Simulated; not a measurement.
## NbC, point defects

Take a 16-atom supercell of NbC in the rock salt structure (space group Fm-3m, No. 225; a = 4.4819 Å) at its relaxed geometry as the base.

One neutral defect a cell, atoms relaxed at fixed cell.

The values are results of Kohn–Sham DFT with the r2SCAN functional, run with PAW and 500 eV plane waves, scalar-relativistic without spin-orbit coupling, not measurements.

```csv
change,energy gained by relaxation,pressure,largest displacement of a host atom from its site in the perfect cell
perfect supercell,–,0.0 GPa,–
"C on a Nb site (antisite), symmetric start",0.04 eV,-5.9 GPa,0.03 Å
"Pb on a C site, symmetric start",9.42 eV,39.9 GPa,0.23 Å
"Zn on a Nb site, symmetric start",0.04 eV,-0.8 GPa,0.03 Å
H interstitial (started 1.58 Å from the nearest host atom),–,(withheld),(withheld)
"Be on a Nb site, symmetric start",0.02 eV,-7.1 GPa,0.02 Å
```

Q: Some entries are withheld; estimate them.

A: 
- H interstitial (started 1.58 Å from the nearest host atom), pressure: 6.1 GPa
- H interstitial (started 1.58 Å from the nearest host atom), largest displacement of a host atom from its site in the perfect cell: 0.15 Å

In so small a cell the defect repeats every few ångströms: this is an ordered compound, not a dilute defect. Defects with a symmetric start kept the site's symmetry and may sit on a saddle; the others started slightly shaken. The H atom left its starting site in the relaxation and ended on a threefold axis (space group R3m), so its values belong to that final site. All final runs are without spin polarisation. An odd electron count without spin: Nb7C9, Nb7ZnC8, Nb8HC8 and BeNb7C8.
